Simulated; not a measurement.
Results of r²SCAN (PAW) for Ca₂ZnN₂ (I4/mmm, No. 139).

Settings: plane-wave cutoff 500 eV, 16×16×16 k mesh, Fermi–Dirac smearing 0.05 eV, scalar-relativistic PAW data made under PBE.

Cell (relaxed at this level):

```
CELL_PARAMETERS angstrom
     -1.78565     1.78565     6.25242
      1.78565    -1.78565     6.25242
      1.78565     1.78565    -6.25242
ATOMIC_POSITIONS crystal
  Zn 0.00000 0.00000 0.00000
  Ca 0.33690 0.33690 0.00000
  Ca 0.66310 0.66310 0.00000
  N  0.14554 0.14554 0.00000
  N  0.85446 0.85446 0.00000
```

### Question
Estimate the band gap that the calculation returns.

### Answer

- band gap: 1.01 eV (on the SCF k mesh)

Measured, for comparison: band gap 1.6 eV (temperature not stated, no zero-point or thermal correction; as tabulated in Kumar and Gautam (2023), arXiv:2209.12458). Computed (rounded) less measured: band gap -0.59 eV.

The computed numbers hold no vibrational or temperature effects.

The result took very roughly 11 core-minutes.
